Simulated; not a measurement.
We consider MgO2H2 (P-3m1, No. 164), described by LDA (PAW).

Numerical settings: plane-wave cutoff 520 eV, 12×12×8 k mesh (along the axes of the cell as run), Fermi–Dirac smearing 0.01 eV, scalar-relativistic PAW data made under PBE.

Shape and atoms are relaxed at each volume.

The direct gap at Γ against volume; x = 100 ln(V/7.388 Å³). One gap is withheld.

```csv
V (Å³/atom),x,gap (eV)
7.093,-4.07,4.933
7.241,-2.01,4.797
7.388,0.00,4.666
7.536,1.98,4.541
7.684,3.93,?
```

**Question.** Fit a straight line to the rows shown, give the volume deformation potential and predict the withheld gap.

**Answer.** Means of the 4 rows: x̄ = -1.025, ȳ = 4.7343 eV. Σ(x − x̄)(y − ȳ) = -1.3177 and Σ(x − x̄)² = 20.323, so the slope is -0.0648 eV per unit of x, and dE_g/d ln V = -6.5 eV. At x = 3.93: 4.7343 + (-0.0648) × (3.93 − (-1.025)) = 4.413 eV. The run gives 4.419 eV, 0.006 eV above the line, as the curve bends the same way over all rows.

Note: the relaxed volume, 7.388 Å³/atom, lies well below the 8.197 Å³/atom of the published cell.
